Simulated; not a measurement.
The (010) surface of monoclinic HfO2 in its 1x1 cell (cut with top plane 2 O, bottom plane 2 O), relaxed from an ideal cut (the real face may reconstruct), outermost plane spacing 0.08 Å in the ideal cut (one of several cuts of this face), with 2 O a cell over the bulk's ratio, from a spin-polarised start (in the relaxation like top atoms buckled by 0.4 Å)

The numbers are results of PBE (plane waves to 420 eV, PAW), not measurements.

Model: 32-atom slab, Hf10O22, 13.1 Å thick at the start, 5x5x1 mesh, Fermi-Dirac 0.025 eV, dipole correction, all atoms relaxed; start symmetry kept, larger cells not searched; spin-polarised from one start with parallel moments (other orders not tried), ending with about 4.0 μB a cell; orders that need a larger cell were not tried, no spin-orbit, no U.

```
Quantity                                                                                    Value
-------------------------------------------------------------------  ----------------------------
ionisation potential (bulk valence edge below the top vacuum level)                       8.02 eV
electron affinity (the ionisation potential less the bulk band gap)                       3.98 eV
gap of the slab on its k-mesh                                                             0.44 eV
highest filled level below the top vacuum level                                           7.99 eV
energy released by relaxation                                                             1.74 eV
magnetic moment of the cell                                                               4.00 μB
cost                                                                 very roughly 80 core-minutes
```
